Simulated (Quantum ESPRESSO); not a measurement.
**One base run on YMg14Al (Amm2, 16 atoms in the cell) and variants with one or two settings moved**

```yaml
crystal:
  lattice:
    - [10.25488, 0.00000, 0.00000]
    - [0.00000, 3.13901, 5.57194]
    - [0.00000, -3.13901, 5.57194]
  atoms:
    - { symbol: Y, position: [0.50000, 0.66965, 0.66965] }
    - { symbol: Mg, position: [0.00000, 0.16778, 0.16778] }
    - { symbol: Mg, position: [0.00000, 0.66678, 0.66678] }
    - { symbol: Mg, position: [0.50000, 0.16477, 0.67469] }
    - { symbol: Mg, position: [0.50000, 0.67469, 0.16477] }
    - { symbol: Mg, position: [0.00000, 0.16835, 0.66519] }
    - { symbol: Mg, position: [0.00000, 0.66519, 0.16835] }
    - { symbol: Mg, position: [0.24808, 0.33015, 0.83551] }
    - { symbol: Mg, position: [0.75192, 0.83551, 0.33015] }
    - { symbol: Mg, position: [0.75192, 0.33015, 0.83551] }
    - { symbol: Mg, position: [0.24808, 0.83551, 0.33015] }
    - { symbol: Mg, position: [0.25708, 0.33140, 0.33140] }
    - { symbol: Mg, position: [0.74292, 0.33140, 0.33140] }
    - { symbol: Mg, position: [0.24451, 0.83431, 0.83431] }
    - { symbol: Mg, position: [0.75549, 0.83431, 0.83431] }
    - { symbol: Al, position: [0.50000, 0.16007, 0.16007] }
```

Base run A: PBEsol, SSSP 1.1.2 efficiency (PBE) pseudopotentials (Quantum ESPRESSO), self-consistent single point.

Its settings: ecutwfc = 40 Ry; ecutrho = 320 Ry; occupations = smearing; smearing = marzari-vanderbilt; degauss = 0.0036749 Ry; input_dft = pbesol; K_POINTS = automatic 3 6 6 0 0 0; conv_thr = 1e-11 Ry; mixing_beta = 0.7.

The starting cell comes from a database of computed structures (which also holds hypothetical and non-ambient phases and stackings), without a prior relaxation at this level. Its lattice was rescaled by a random factor within 2.5 % of one.

ΔF is the free energy per atom less that of run A. A dash stands where there is no value to compare (another energy zero or no entropy term, no result, no spin, no clean gap, or a mesh too coarse for one). Absolute energies have different zeros for different potentials, functionals, Hubbard and dispersion terms and are not compared across them.

Runs:
- B: nbnd: default (25, too few here: some partly occupied states are left out) → 53
- C: conv_thr: 1e-11 Ry → 7.3e-14 Ry
- D: K_POINTS: automatic 3 6 6 0 0 0 → automatic 3 5 5 0 0 0
- E: nosym: default → true
- F: input_dft: pbesol → blyp [BLYP]

| run | ΔF (meV/atom) | pressure (GPa) | largest force (eV/Å) | k-points |
|---|---|---|---|---|
| A | 0.00 | 0.33 | 0.135 | 26 |
| B | -0.39 | 0.34 | 0.133 | 26 |
| C | 0.00 | 0.33 | 0.135 | 26 |
| D | -0.28 | 0.35 | 0.192 | 18 |
| E | 0.00 | 0.33 | 0.135 | 56 |
| F | – | 2.12 | 0.081 | 26 |

Run D against A: The free energy hardly moves (within 1 meV/atom), the pressure stays near 0.35 GPa while the xx stress (positive for compression) goes from -0.16 to 0.33 GPa and the largest force goes from 0.135 to 0.192 eV/Å.

Run F against A: The pressure goes from 0.33 to 2.12 GPa and the largest force goes from 0.135 to 0.081 eV/Å. The force is not converged with the k-mesh: run D moves it by as much, so its change here can't be put down to the functional alone.
